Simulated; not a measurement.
# PbSe: Pb on a Se site (antisite)

Base system: a 16-atom supercell of PbSe in the rock salt structure (space group Fm-3m, No. 225; a = 6.1780 Å) at its relaxed geometry.

Modification: a neutral Pb on a Se site (antisite), atoms relaxed at fixed cell, starting from a slightly rattled geometry.

The values are results of Kohn–Sham DFT with the r2SCAN functional, run with PAW and 500 eV plane waves, no spin-orbit coupling, not measurements. k-mesh 4×4×4 (Γ-centred); smearing 0.01 eV (Fermi–Dirac).

| quantity | base | changed | shift |
|---|---|---|---|
| pressure | 0.0 GPa | 0.6 GPa | +0.6 GPa |
| largest displacement of a host atom from its site in the perfect cell | – | 0.05 Å | – |
| mean distance from the defect site to its nearest host atoms | 3.09 Å | 3.13 Å | +0.04 Å |

In so small a cell the defect repeats every few ångströms: this is an ordered compound, not a dilute defect. The mesh was chosen for an insulator and is coarse for the gapless case. The run started with a moment of 0.5 μB on the antisite Pb, most of which spread to the rest of the cell; another magnetic solution may exist. The defect cell is spin-polarised and ends with 0.5 μB, a fractional moment that hangs on the mesh and smearing.
